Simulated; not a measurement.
**ZrO₂ (Pnma, No. 62, 12 atoms in the cell; start mp-963; a measured phase of this formula has another space group)**

All values below come from LDA (PAW).

Run with plane-wave cutoff 500 eV, 8×12×6 k mesh (along the axes of the cell as run), gaussian smearing 0.02 eV, scalar-relativistic PAW data made under PBE.

Cell (relaxed at this level):

ZrO$_{2}$ has the orthorhombic space group Pnma (No. 62), Pearson symbol oP12. Cell: a = 5.517 Å, b = 3.284 Å, c = 6.424 Å, α = β = γ = 90.00°. Zr on 4c is surrounded by 7 O at 2.110–2.276 Å and 2 O at 2.501 Å. O1 on 4c is surrounded by 3 Zr at 2.172–2.276 Å and 2 Zr at 2.501 Å. O2 on 4c has 4 Zr at 2.110–2.146 Å (tetrahedral). (Neighbours: up to the widest gap in distance over summed covalent radii, below 1.35, at either atom; cation-cation and far metal-metal contacts left out.)

- band gap = 2.80 eV (on the SCF k mesh)

Note: the relaxation could not lower the start's symmetry, so the cell can be a saddle point above a distorted one.

Spin–orbit coupling is not included.

Computed values are for the static lattice.

Computing time: around 4 core-minutes (rough).

A start named mp-… is a Materials Project structure, which need not be a measured phase.
